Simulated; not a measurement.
Consider this model of amorphous Ga$_{24}$O$_{37}$Sr.

```
Ga24SrO37
1.0
    9.28587    -0.08708     0.14488
   -0.08708     9.11362    -0.00207
    0.14488    -0.00207     9.22203
Ga O Sr
24 37 1
Cartesian
  4.89825   5.44985   7.88217
  4.11912   0.74989   1.56903
  9.20514   7.52190   8.36929
  0.73210   1.04581   0.34658
  7.02778   6.77003   5.59529
  8.99844   4.94269   7.12633
  8.14025   8.81407   3.19996
  3.85428   8.15341   4.54938
  6.45260   3.26687   6.96994
  6.46572   1.03310   5.14178
  0.90169   2.40200   6.67324
  1.56462   7.99503   2.22439
  3.90290   2.50778   5.19024
  1.98497   5.62681   0.08485
  5.18508   4.14307   1.18321
  1.14049   2.13492   3.53311
  6.14147   7.37483   0.85144
  3.13583   2.62993   8.52373
  7.07173   2.22542   1.82941
  0.50633   8.44221   5.49750
  5.35029   5.03339   4.39780
  2.62632   4.27859   2.58925
  6.92769   0.43535   8.55414
  2.53198   5.68716   5.99452
  8.82357   6.68011   6.43263
  0.84211   3.83113   2.91902
  3.88719   4.55158   5.48882
  4.41501   4.84741   2.79390
  7.50429   8.57259   5.12682
  5.23563   8.94446   0.44619
  5.80171   2.96028   5.19487
  7.34969   7.73554   8.52135
  1.90109   6.13725   1.87126
  8.30356   3.26608   7.07176
  7.38675   1.36710   3.44511
  0.45609   9.09635   7.25688
  0.65532   1.34998   5.12055
  2.76899   1.15585   0.41332
  2.89515   2.18168   6.71411
  0.62475   0.86713   2.28523
  7.97387   1.20467   0.53812
  6.44650   1.31113   7.06015
  0.31023   7.79790   3.64651
  2.93016   4.06117   0.64985
  5.18224   2.24729   1.70277
  7.22325   7.50725   2.27724
  5.12115   5.92959   0.42869
  4.64200   0.67668   4.91639
  7.15971   5.36416   4.36590
  2.30268   7.44390   5.36124
  5.12177   6.91839   5.03432
  5.02191   3.54029   8.29570
  2.99114   2.52934   3.54235
  3.14663   6.07476   7.78320
  0.76655   8.23657   0.51394
  7.05326   4.01141   1.42868
  6.46069   5.36934   6.94968
  3.29441   8.55955   2.73537
  1.21924   4.39674   6.09926
  1.12016   2.59581   8.53005
  0.35232   5.76417   8.65860
  8.60594   5.45842   2.51532
```

Methods: PBE, scalar-relativistic without spin-orbit coupling; r2SCAN, scalar-relativistic without spin-orbit coupling; HSE06, scalar-relativistic without spin-orbit coupling. Neutral PBE cell, which sets geometry, pressure and energy: sampling: a 2×2×2 Γ-centred mesh; Fermi-Dirac width 0.02 eV; no spin polarisation. Exact exchange is cut at the faces of this 9 Å cell, which leaves hybrid gaps a finite-size error.

Preparation: random packing, a CHGNet melt and quench, and a DFT relaxation. O atoms were pushed apart during the dynamics, to hinder bonds among them. The hot cell started wider than the set density and was brought back towards it in steps. It is the lowest in DFT energy of 2 quenches. It is a model cell: composition and starting density were chosen by hand, and all elements were melted together. No dispersion term was used. The simulated quench is rapid and tends to freeze in more defects than a deposited or slowly cooled glass has. One small periodic cell is one sample of the glass; other quenches scatter about these values. The volume was held where the preparation left it and the shape relaxed.

Question: Give the pressure, the energy against reference phases and the spacing of the highest filled and lowest empty levels.

Answer: 
| Property | Result |
|---|---|
| Pressure on a 2×2×2 Γ-centred mesh | 2.95 GPa |
| Largest force and stress component on that mesh (the relaxation ran on the zone centre alone) | 0.04 eV/Å and 3.0 GPa |
| Energy relative to beta Ga2O3 + rock-salt SrO (lowest mix at this level among the phases computed, not always the ambient ones) | 0.113 eV/atom |
| Level gap on a 2×2×2 Γ-centred mesh (PBE) | 1.81 eV |
| Level gap at the zone centre (PBE) | 1.81 eV |
| Level gap at the zone centre (r2SCAN) | 2.33 eV |
| Level gap at the zone centre (HSE06) | 3.50 eV |
| Distance between the nearest levels spread over more than a fifth of the atoms or a third of the atoms of their main element (six at least) (PBE, zone centre) | 2.16 eV |

Question: At PBE and the zone centre, how localised are the states just below and above the Fermi level (participation number: the atoms over which a state spreads)?

Answer: The highest filled state is spread over 2.5 atoms' worth, largest on O49, with weights by element (charge in smoothed Voronoi cells) O 0.95, Ga 0.04, Sr 0.01. The lowest empty state is spread over 57.8 atoms' worth, largest on Ga14, with weights by element (charge in smoothed Voronoi cells) O 0.54, Ga 0.45, Sr 0.01.

At PBE the levels at the filled edge of the gap are localised (band-tail or defect states), and the nearest spread-out levels lie 2.2 eV apart at the zone centre.

Bonds are counted up to Ga-Ga 2.68 Å, Ga-O 2.40 Å, Ga-Sr 3.43 Å, O-O 1.58 Å, O-Sr 3.13 Å, Sr-Sr 4.18 Å. Two cations that share two anions don't count as bonded, nor two that share one unless they lie closer than Ga-Ga 2.61 Å, Ga-Sr 3.34 Å, Sr-Sr 4.07 Å.

Added carriers, by PBE, scalar-relativistic without spin-orbit coupling on the zone centre alone. Charged cells keep the cell fixed and stand in a uniform background, with no image correction, at a width of 0.01 eV; where the count is odd the moment is locked at 1 μB, unless the neutral cell bore moments. Each starts from the undistorted neutral geometry alone. PBE's self-interaction favours spread-out carriers, so it can miss traps that a hybrid finds.

Question: What happens at PBE when the cell takes an extra electron and the atoms relax?

Answer: Relaxation lowers the charged cell by 0.02 eV. The largest moves are O61 0.03 Å, Ga19 0.02 Å, Ga22 0.02 Å, O56 0.02 Å. The level that holds the added charge spreads over 57.7 atoms' worth, most on Ga24 (weight 0.03): a carrier spread over the cell. No bond crosses its cut-off with a change of over 0.15 Å (metal-metal contacts aside). Made neutral again at that geometry, the cell lies +0.01 eV from the neutral start.

Question: What happens at PBE when the cell takes a hole and the atoms relax?

Answer: Relaxation lowers the charged cell by 0.12 eV. The largest moves are Sr62 0.12 Å, O49 0.11 Å, Ga5 0.08 Å, O57 0.07 Å. The level that was emptied spreads over 5.2 atoms' worth, most on O49 (weight 0.40): a localised (trapped) carrier, which neighbours of that atom can share. No bond crosses its cut-off with a change of over 0.15 Å (metal-metal contacts aside). Made neutral again at that geometry, the cell lies +0.25 eV from the neutral start.
